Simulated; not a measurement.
Consider BAs in the zinc blende structure (space group F-43m, No. 216).

```
CELL_PARAMETERS angstrom
      0.00000     2.38393     2.38393
      2.38393     0.00000     2.38393
      2.38393     2.38393     0.00000
ATOMIC_POSITIONS crystal
  As 0.75000 0.75000 0.75000
  B  0.00000 0.00000 0.00000
```

Method: plane-wave PAW DFT at the PBEsol level (unnamed code 420 eV), no SOC.

For the base:

* **Lattice parameter a**: 4.768 Å
* **Width of the top valence band**: 5.27 eV
* **Band gap**: 1.08 eV
* **Hole mass** (three degenerate bands, along [100]): 0.22, 0.23, 0.23 mₑ (at Γ)

Now apply this change: cell and atoms relaxed at a pressure of 22.5 GPa.

**Question.** What happens to the lattice parameter a, width of the top valence band, band gap and hole mass?

**Answer.** The lattice parameter a drops by 0.194 Å, from 4.768 Å to 4.574 Å; the width of the top valence band grows by 0.78 eV, from 5.27 eV to 6.05 eV; the band gap drops by 0.13 eV to 0.95 eV; the hole mass (degenerate bands, along [100]) becomes 0.21, 0.21, 0.28 mₑ (at Γ) (base: 0.22, 0.23, 0.23 mₑ (at Γ)).

Load acts through the strain it causes; cell and atoms are relaxed under it. Masses are band curvatures over ±0.01 Å⁻¹ around the edge. Whether these cells are dynamically stable was not tested. Competing high-pressure phases were not computed.
